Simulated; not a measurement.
Worked sum: formation energy of the neutral 4 V_Li in LiNbO2 (P6₃/mmc)

We look at the formation energy of the neutral 4 V_Li in LiNbO2 (P6₃/mmc). Reaction: 8 LiNbO2 (P6₃/mmc) → cell A + 4 Li (bcc).

A: a supercell of 32 sites of LiNbO2 (P6₃/mmc) with four empty Li sites amid 6 O; the closest two of these centres are 2.9 Å apart, the farthest 2.9 Å; the host is a cell whose start was taken from, or built on, an entry of a structure database, and that this text hasn't matched to a measured one; partly filled levels (a metallic host or states in the gap) with PBE; spin state with PBE: run without spin.

Method: PAW, neutral cells at 0 K with nuclei at rest, on structures from PBE+D3(BJ). The program runs with its PAW set soft_1. Other levels take these structures. The lattices are those relaxed with PBE+D3(BJ), so at other levels the solids can be strained, which adds to the spread. Larger cells are relaxed from a start prepared with the learned potential CHGNet till forces fall under 0.03 eV/Å, which some starts already meet. A dispersion term (D3(BJ), or D4 for r2SCAN) was computed beside these levels and is taken off wherever the name lacks it. Space groups of crystals are read within 0.01 Å. No Hubbard U is applied. The cell is small for its defects, so this is an ordered compound on the host's lattice rather than an isolated defect. The value holds for the reservoirs listed; other chemical potentials shift it. Cell A has symmetry P-3m1 within 0.02 Å and got no random move, so less symmetric positions, which may lie lower, weren't tried.

Total energies of the cells in eV, at zero smearing width. They compare only within one column; the weights balance every element.

| cell | atoms | weight | PBE | LDA |
|---|---|---|---|---|
| A: LiNbO2:4 V_Li | 28 | +1 | -46341.76126 | -45260.16002 |
| Li (bcc) | 1 | +4 | -204.67839 | -201.63886 |
| LiNbO2 (P6₃/mmc) | 32 | −1 | -47171.84639 | -46079.46422 |

PBE: (-46341.76126) + 4 × (-204.67839) − (-47171.84639) = 11.372 eV.

LDA: (-45260.16002) + 4 × (-201.63886) − (-46079.46422) = 12.749 eV.
